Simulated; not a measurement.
Step 2 of the relaxation of Mg on the Zn site + O vacancy in wurtzite ZnO, charge +1: positions (Å) and forces (eV/Å). All values below come from PBE, PAW (plane waves to 420 eV). 2×2×2 shifted k-points, spin-polarised from a moment of 1 μB. The relaxation began from the geometry relaxed at the charge before, with small random moves.

```
95
Lattice="9.8385 0.0000 0.0000 0.0000 11.3605 0.0000 0.0000 0.0000 10.5876" Properties=species:S:1:pos:R:3:forces:R:3 pbc="T T T"
Mg    -0.0172     1.8897     5.0966    0.2851   -0.0210   -0.4483
Zn    -0.0024     3.8172     2.6435    0.0408    0.1073   -0.2179
Zn     1.6722     0.9332     2.6448    0.0334   -0.0835   -0.2099
Zn     1.6405     4.7169     5.2788    0.0513    0.2331   -0.0112
O      0.0012     1.8943     2.0704   -0.0213   -0.0547    0.0138
O      0.0026     3.7893     4.6342   -0.1917   -0.1558    0.4346
O      1.6541     0.9398     4.6372   -0.2252    0.2215    0.4380
O      1.6458     4.7340     1.9959   -0.0865   -0.0192   -0.0709
Zn    -0.0015     1.8872    10.6562    0.0455    0.0298    0.1195
Zn     0.0232     3.6419     7.9380   -0.2662    0.6564    0.2928
Zn     1.5234     1.0298     7.9280    0.6613   -0.4329    0.2998
Zn     1.6421     4.7266    10.5690    0.0807    0.0926    0.1354
O      0.0012     3.7609     9.9506   -0.0053   -0.1857   -0.3465
O      1.6280     0.9583     9.9519   -0.1880    0.0829   -0.4390
O      1.5889     4.6704     7.3134    0.0559   -0.1741   -0.1452
Zn     0.0072     7.5759     5.2790   -0.0056   -0.0174   -0.0315
Zn     0.0031     9.4668     2.6397    0.0029   -0.0396    0.0101
Zn     1.6409     6.6305     2.6381    0.0464    0.0086   -0.0063
Zn     1.6566    10.4214     5.2998   -0.0923   -0.2236   -0.1821
O      0.0038     7.5735     2.0009   -0.0204    0.0034   -0.0678
O     -0.0001     9.4667     4.6459    0.0319    0.1562    0.1114
O      1.6420     6.6216     4.6459    0.0082   -0.1240    0.0876
O      1.6416    10.4081     1.9937    0.0054    0.0849   -0.0404
Zn     0.0007     7.5650    10.5750    0.0183    0.0223    0.0792
Zn     0.0033     9.4708     7.9281   -0.0236   -0.3006    0.1331
Zn     1.6241     6.5940     7.9320    0.0394    0.1462   -0.0065
Zn     1.6362    10.4125    10.5721    0.0389   -0.1261    0.0769
O      0.0001     7.5687     7.2882    0.0227    0.0011    0.0350
O      0.0035     9.4623     9.9362   -0.0141    0.0243   -0.0392
O      1.6410     6.6183     9.9309   -0.0456   -0.0582   -0.0181
O      1.6024    10.4591     7.3074    0.0853    0.4826   -0.0082
Zn     3.3148     1.8778     5.2962   -0.1502    0.1559   -0.1816
Zn     3.2793     3.7900     2.6355    0.0291   -0.0061    0.0195
Zn     4.9235     0.9408     2.6359   -0.0446   -0.0008   -0.0239
Zn     4.9205     4.7327     5.2844   -0.0531    0.0725   -0.0663
O      3.2819     1.8944     1.9963    0.0314   -0.0225   -0.0591
O      3.2762     3.7835     4.6500    0.0363   -0.1194    0.0544
O      4.9202     0.9436     4.6507    0.2107    0.0049    0.0118
O      4.9184     4.7306     2.0042    0.0255    0.0110   -0.0410
Zn     3.2797     1.8903    10.5718    0.1346    0.0919    0.1028
Zn     3.2869     3.7787     7.9353    0.0977    0.1573    0.0560
Zn     4.9202     0.9401     7.9317    0.0638   -0.0922    0.0606
Zn     4.9181     4.7409    10.5801    0.0219    0.0486    0.0619
O      3.2564     1.8861     7.2947   -0.3992   -0.1089    0.1306
O      3.2830     3.7889     9.9407   -0.0288   -0.0902   -0.0885
O      4.9198     0.9423     9.9318    0.0024    0.0713   -0.0299
O      4.9233     4.7398     7.2896   -0.0648   -0.0938    0.0411
Zn     3.2812     7.5692     5.2934   -0.0222   -0.0286   -0.0779
Zn     3.2803     9.4575     2.6351    0.0140   -0.0096    0.0028
Zn     4.9228     6.6295     2.6372   -0.0103   -0.0119   -0.0141
Zn     4.9185    10.4037     5.2793    0.0107   -0.0312   -0.0417
O      3.2837     7.5708     1.9916   -0.0318   -0.0023   -0.0057
O      3.2789     9.4605     4.6481   -0.0427    0.0692    0.0344
O      4.9195     6.6299     4.6456    0.0292   -0.0512    0.0379
O      4.9181    10.4125     1.9991    0.0377   -0.0084   -0.0220
Zn     3.2744     7.5736    10.5723    0.0661   -0.0206    0.0214
Zn     3.2630     9.4874     7.9273    0.0781   -0.1119    0.0441
Zn     4.9223     6.6415     7.9265   -0.0081    0.0263    0.0627
Zn     4.9188    10.4122    10.5747   -0.0080   -0.0609    0.0703
O      3.2637     7.5740     7.2944   -0.0780    0.0173    0.0812
O      3.2768     9.4680     9.9302   -0.0385    0.0697   -0.0400
O      4.9231     6.6311     9.9338   -0.0326   -0.0073   -0.0293
O      4.9198    10.4129     7.2853    0.0070    0.0216    0.0382
Zn     6.5712     1.8970     5.2809   -0.1959   -0.0389    0.0870
Zn     6.5572     3.7873     2.6369   -0.0069    0.0475   -0.0537
Zn     8.1714     0.9265     2.6335   -0.0361   -0.0295   -0.0937
Zn     8.1768     4.7466     5.3098    0.1405    0.0546   -0.2128
O      6.5564     1.8947     1.9935    0.0458   -0.0386   -0.0098
O      6.5629     3.7858     4.6454    0.0241   -0.0766    0.0611
O      8.1953     0.9246     4.6587    0.0547    0.1616    0.1208
O      8.1989     4.7323     1.9926   -0.0037   -0.0158   -0.0157
Zn     6.5625     1.8944    10.5685   -0.1423    0.0601    0.0639
Zn     6.5579     3.7869     7.9384   -0.1756    0.0154    0.0917
Zn     8.3347     1.0231     7.9371   -0.7322   -0.4187    0.2623
Zn     8.2009     4.7265    10.5747   -0.1245    0.0828    0.0467
O      6.5984     1.8833     7.3230    0.3573   -0.1007   -0.1697
O      6.5536     3.7867     9.9390    0.0609   -0.0243    0.0042
O      8.2175     0.9569     9.9583    0.1521    0.0390   -0.4288
O      8.2176     4.6735     7.3071    0.4017   -0.1927    0.0446
Zn     6.5602     7.5682     5.2879   -0.0088   -0.0051   -0.0331
Zn     6.5628     9.4577     2.6356   -0.0579   -0.0152   -0.0566
Zn     8.2019     6.6284     2.6380   -0.0129    0.0145   -0.0316
Zn     8.1741    10.3958     5.2950    0.1901   -0.1270   -0.0802
O      6.5631     7.5694     1.9921    0.0106    0.0183   -0.0009
O      6.5637     9.4636     4.6422   -0.0817   -0.0212    0.0486
O      8.2018     6.6249     4.6437   -0.0093   -0.0670    0.0911
O      8.1994    10.4094     1.9941    0.0028    0.0391   -0.0488
Zn     6.5638     7.5746    10.5712   -0.0303   -0.0315    0.0379
Zn     6.5794     9.4853     7.9280   -0.0937   -0.0611    0.0608
Zn     8.2170     6.6000     7.9299   -0.0474    0.0952    0.0579
Zn     8.2043    10.4061    10.5694   -0.0257   -0.1044    0.0815
O      6.5784     7.5794     7.2971    0.0576   -0.0097    0.0030
O      6.5606     9.4689     9.9340    0.0525    0.0693   -0.0643
O      8.2023     6.6199     9.9367    0.0216   -0.0756   -0.0788
O      8.2365    10.4536     7.3045   -0.0386    0.4796    0.0254
```

The cell's energy here lies 0.39 eV above the relaxed end, reached after 6 steps.
